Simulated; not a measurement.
The reference is PbTe in the zinc blende structure (space group F-43m, No. 216; a = 7.2844 Å; a hypothetical phase, not in the database extracts checked).

The other end (x = 1) is PbSe in the zinc blende structure (space group F-43m, No. 216; a hypothetical phase, not in the database extracts checked): 40.10 Å³/atom, gap 0.79 eV; this end may not be an ambient phase.

Level of theory: r2SCAN (PAW, without spin-orbit coupling).

The change: a fraction x = 0.333 of the Te sites is given to Se, ordered in a cell of 6 atoms (starting symmetry Imm2) and fully relaxed. In the relaxation the cell leaves the zinc blende structure for a denser one, while both ends are kept in zinc blende by their symmetry.

Starting cell:

```xyz
6
Lattice="0.0000 -3.5721 -3.5721 -7.1441 0.0000 0.0000 3.5721 7.1441 -3.5721" Properties=species:S:1:pos:R:3 pbc="T T T"
Te    -1.7860    -1.7860    -1.7860
Te    -1.7860     1.7860    -5.3581
Se    -5.3581     1.7860    -1.7860
Pb     0.0000     0.0000     0.0000
Pb     0.0000     3.5721    -3.5721
Pb    -3.5721     0.0000    -3.5721
```

Task: Estimate the effect on the deviation of the volume from the linear and mixing energy.

Result: The deviation of the volume from the linear (Vegard-type) interpolation comes out as -26.6 %; the mixing energy, taken against the two hypothetical zinc blende ends, comes out as -0.228 eV/atom.

Each cell is one ordered arrangement of few atoms, which overstates ordering effects compared with a random alloy. Spin-orbit coupling, missing from the scalar runs, can matter with Pb and Te. No phonon test of stability was made. Since the mixed cell is no longer zinc blende, both figures include the change of structure and are no measure of how Te and Se mix within one phase.
